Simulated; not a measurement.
**What two layers a cell, second turned by 180° and shifted by a/√3 one way, start P6_3/mmc does to MoTe2**

Start from MoTe2 in the 2H-MoS2 type structure (space group P6_3/mmc, No. 194; a = 3.542 Å, c = 14.182 Å; layered, stacked along the Cartesian z axis).

One thing is altered: the layers are restacked (two layers a cell, second turned by 180° and shifted by a/√3 one way, start P6_3/mmc; a/√3 is a third of the long diagonal of a hexagonal layer's cell, and shifts in brackets are in units of the in-plane vectors) and relaxed.

Method: plane-wave PAW DFT at the r2SCAN+rVV10 level (unnamed code 500 eV), without spin-orbit coupling. Γ-centred 11×11×3 mesh, Fermi–Dirac width 0.05 eV.

| quantity | base | changed | shift |
|---|---|---|---|
| volume per atom | 25.68 Å³ | 26.31 Å³ | +0.63 Å³ |
| density | 7.57 g/cm³ | 7.39 g/cm³ | -0.18 g/cm³ |
| lattice parameter a | 3.542 Å | 3.547 Å | +0.005 Å |
| c/a ratio | 4.004 | 4.086 | +0.082 |
| shortest interatomic distance | 2.721 Å | 2.721 Å | 0.000 Å |
| energy relative to the base (σ→0) | 0 meV/atom | +13 meV/atom | +13 meV/atom |
| band gap | 0.87 eV | 1.01 eV | +0.14 eV |
| gap character (in this cell's own zone, which can be folded) | indirect, Γ → K–Γ (40 % along) | indirect, Γ → K–Γ (40 % along) | – |
| width of the top valence band | 1.07 eV | 0.94 eV | -0.13 eV |

With Te present, leaving out spin-orbit coupling can change the band edges. Stability against distortions was not tested.
